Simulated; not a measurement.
## CeB₄ (P4/mbm, No. 127)

Calculation: r²SCAN (plane waves, PAW).

Settings: plane-wave cutoff 560 eV, 8×8×14 k mesh (along the axes of the cell as run), Fermi–Dirac smearing 0.05 eV, spin-polarised with parallel moments, scalar-relativistic PAW data made under PBE.

Cell (relaxed at this level):

```yaml
crystal:
  lattice:
    - [7.17810, 0.00000, 0.00000]
    - [0.00000, 7.17810, 0.00000]
    - [0.00000, 0.00000, 4.07553]
  atoms:
    - { symbol: B, position: [0.17560, 0.03854, 0.50000] }
    - { symbol: B, position: [0.96146, 0.17560, 0.50000] }
    - { symbol: B, position: [0.82440, 0.96146, 0.50000] }
    - { symbol: B, position: [0.03854, 0.82440, 0.50000] }
    - { symbol: B, position: [0.67560, 0.46146, 0.50000] }
    - { symbol: B, position: [0.46146, 0.32440, 0.50000] }
    - { symbol: B, position: [0.32440, 0.53854, 0.50000] }
    - { symbol: B, position: [0.53854, 0.67560, 0.50000] }
    - { symbol: B, position: [0.08838, 0.58838, 0.50000] }
    - { symbol: B, position: [0.41162, 0.08838, 0.50000] }
    - { symbol: B, position: [0.91162, 0.41162, 0.50000] }
    - { symbol: B, position: [0.58838, 0.91162, 0.50000] }
    - { symbol: Ce, position: [0.31334, 0.81334, 0.00000] }
    - { symbol: Ce, position: [0.18666, 0.31334, 0.00000] }
    - { symbol: Ce, position: [0.68666, 0.18666, 0.00000] }
    - { symbol: Ce, position: [0.81334, 0.68666, 0.00000] }
    - { symbol: B, position: [0.00000, 0.00000, 0.20198] }
    - { symbol: B, position: [0.50000, 0.50000, 0.79802] }
    - { symbol: B, position: [0.00000, 0.00000, 0.79802] }
    - { symbol: B, position: [0.50000, 0.50000, 0.20198] }
```

- equilibrium lattice constant a: 7.178 Å
- lattice parameter c: 4.076 Å

Note: the magnetic order was assumed, not searched for or taken from measurement; the relaxation could not lower the start's symmetry, so the cell can be a saddle point above a distorted one; the 4f shell is treated without U or exact exchange, so its levels and filling can be wrong; the moments ended small, a low-moment state that need not be the lowest.

The run started spin-polarised and ended ferromagnetic, with 0.19 μB in each Ce sphere.

Spin–orbit coupling is not included; it can open a gap where bands touch, and shift volumes and moduli.

Computed values are for the static lattice.

The program is a first-principles code.
